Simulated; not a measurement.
Phonon-limited resistivity of AlB₂ (P6/mmm) against temperature in μΩ·cm, PBEsol, DFPT electron-phonon coupling, linearised Boltzmann equation, harmonic crystal at a fixed cell. x, y and z are the axes of this cell:
```yaml
crystal:
  lattice:
    - [2.99894, 0.00000, 0.00000]
    - [-1.49947, 2.59716, 0.00000]
    - [0.00000, 0.00000, 3.26612]
  atoms:
    - { symbol: Al, position: [0.00000, 0.00000, 0.00000] }
    - { symbol: B, position: [0.66667, 0.33333, 0.50000] }
    - { symbol: B, position: [0.33333, 0.66667, 0.50000] }
```

| T | ρ (x, y) | ρ (z) |
|---|---|---|
| 50 K | 0.0086 | 0.0083 |
| 77 K | 0.069 | 0.062 |
| 100 K | 0.197 | ___ |
| 150 K | 0.75 | ___ |
| 200 K | 1.62 | 1.42 |
| 250 K | 2.7 | 2.3 |
| 273 K | 3.2 | 2.8 |
| 300 K | 3.8 | 3.3 |
| 350 K | 5.0 | 4.3 |
| 400 K | 6.2 | 5.3 |
| 500 K | 8.5 | 7.2 |
| 600 K | 10.8 | 9.1 |

**Question.** Fill in the missing entries.

**Answer.** 
- 100 K, ρ (z): 0.173
- 150 K, ρ (z): 0.66

A metal at this level (no band gap). Only scattering by harmonic phonons is included (no impurities, grain boundaries, electron-electron scattering or thermal expansion). Spin-orbit coupling is left out. Halving the electron mesh (32x32x28) moves the resistivity by up to 3 %. Smearing 0.20 eV; phonons on a 5x5x4 q mesh, which this run doesn't test and which matters most at low temperature.

Computed structure with no diffraction record at hand here (it may be known, metastable or hypothetical): AlB2 (P6/mmm).
